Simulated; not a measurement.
Zincblende AlN (not the stable wurtzite phase) under a load that lowers its space group to I-4m2 and flattens the cell far beyond small elastic strain (1.61 Å along z against 2.42 Å in the plane, equal in the cubic crystal; its stability was not tested), PBE with spin-orbit coupling, rigid bands. Condition of this run: uniaxial stress along [001] of 22.5 GPa (compression positive) (the target of the relaxation). Band gap 3.32 eV, N_c = 1.31e19 cm⁻³ and N_v = 2.38e19 cm⁻³ at 300 K, conductivity masses along z (a = (0.00, 2.42, 1.61) Å; b = (2.42, 0.00, 1.61) Å; c = (2.42, 2.42, 0.00) Å) of 0.464 mₑ (electrons) and 0.310 mₑ (holes). Take k_BT = 0.02585 eV.

Problem. A film of it is 3 nm thick, with its normal along the direction named. Estimate the confinement energies in an infinite well.

Solution. ħ²π²/(2m t²) = 0.376 eV·nm²/(m/mₑ × t²) gives 90.0 meV for electrons and 135 meV for holes, so the gap would widen to about 3.54 eV. Finite barriers and nonparabolic bands lower this, and with several valleys or bands the heaviest mass along the normal sets the lowest level, not this average.

Problem. Find the intrinsic carrier density and the intrinsic Fermi level.

Solution. n_i = √(N_c N_v) exp(−E_g/2k_BT) = 1.77e19 × exp(−64.21) = 2.3e-9 cm⁻³. The level lies (k_BT/2) ln(N_v/N_c) = 8 meV from mid-gap (positive towards the conduction band). Each 0.1 eV added to the gap lowers n_i by a factor of 6.9.

Problem. What thermal injection velocity √(2k_BT/πm) limits a ballistic channel along the direction named?

Solution. 7.90e6 cm/s for electrons and 9.66e6 cm/s for holes, a ratio of √(m_h/m_e) = 0.817, for dilute carriers.

Rigid bands with the computed gap; masses take one relaxation time for all states. Geometry: cell and atoms relaxed with PBEsol.
